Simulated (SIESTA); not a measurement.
## Several settings converged on InI (Cmcm, 4 atoms in the cell)

```
CELL_PARAMETERS angstrom
      2.41797    -6.40047     0.00000
      2.41797     6.40047     0.00000
      0.00000     0.00000     4.80947
ATOMIC_POSITIONS crystal
  In 0.39673 0.60327 0.25000
  In 0.60327 0.39673 0.75000
  I  0.14610 0.85390 0.25000
  I  0.85390 0.14610 0.75000
```

Base method: LDA PW92, numerical atomic orbitals DZP, PseudoDojo LDA standard norm-conserving potentials (rewritten from UPF to PSML) (SIESTA 5.4.2).

Base settings: XC.functional = LDA; XC.authors = PW92; potentials = PseudoDojo LDA standard; PAO.BasisSize = DZP; PAO.EnergyShift = 0.01 Ry; MeshCutoff = 300 Ry; kgrid.MonkhorstPack = 6 6 5; OccupationFunction = FD; ElectronicTemperature = 10 K; MaxSCFIterations = 150.

**The force threshold of a relaxation**

On InI (Cm, 4 atoms in the cell): one atom moved by 0.15 angstrom.

In this ladder: MD.TypeOfRun = CG; MD.Steps = 40. SIESTA tests the threshold on each force component, so the length of a force can end slightly above it.

The mesh stays at the base's, so the ladder's end is converged at best in this setting alone.

Only quantities that move along the ladder and can be compared are tabulated.

| MD.MaxForceTol | free energy less the last step's (meV/atom) | largest force left (eV/Å) | relaxation steps |
|---|---|---|---|
| 0.2 eV/Ang | 3.86 | 0.1208 | 1 |
| 0.1 eV/Ang | 0.65 | 0.0532 | 2 |
| 0.05 eV/Ang | 0.65 | 0.0532 | 2 |
| 0.03 eV/Ang | 0.09 | 0.0174 | 6 |
| 0.02 eV/Ang | 0.09 | 0.0174 | 6 |
| 0.01 eV/Ang | 0.03 | 0.0078 | 8 |
| 0.005 eV/Ang | 0.00 | 0.0035 | 9 |
| 0.002 eV/Ang | 0.00 | 0.0012 | 12 |
| 0.001 eV/Ang | 0.00 | 0.0008 | 20 |

Coarsest MD.MaxForceTol that holds the free energy within 0.1 meV/atom of the last step, with all finer ones: 0.03 eV/Ang; the step before is off by 0.65 meV/atom.

Coarsest MD.MaxForceTol that holds the largest force left within 0.005 eV/Å of the last step, with all finer ones: 0.005 eV/Ang; the step before is off by 0.0071 eV/Å.

Two neighbours can agree and both be off: 0.1 eV/Ang and 0.05 eV/Ang differ by 0.00 meV/atom in the free energy, yet lie about 0.65 meV/atom from the last step.

**The size of the supercell around a displaced atom**

On InI (Cmcm, 4 atoms in the cell), and larger cells.

In this ladder: ElectronicTemperature = 580.23 K.

Steps: 1 x 1 x 1 supercell, one In atom moved by 0.02 angstrom along z; 2 x 1 x 1 supercell, one In atom moved by 0.02 angstrom along z; 2 x 2 x 1 supercell, likewise, with the mesh thinned in proportion. The cell is never lengthened along z, so the moved atom's images stay 4.81 Å apart in that direction, and the ladder doesn't test convergence there.

Only quantities that move along the ladder and can be compared are tabulated.

```tsv
atoms	largest change of a force by the displacement (eV/Å)
4	0.0142
8	0.0154
16	0.0156
```

Smallest size among these that holds the largest change of a force by the displacement within 0.0005 eV/Å of the last step, with all larger ones: 8 atoms; the step before is off by 0.0014 eV/Å.

On the base run: the starting cell comes from a database of computed structures (which also holds hypothetical and non-ambient phases and stackings), without a prior relaxation at this level. Its lattice was rescaled by up to half a per cent. Values carry the incompleteness of an atom-centred basis.
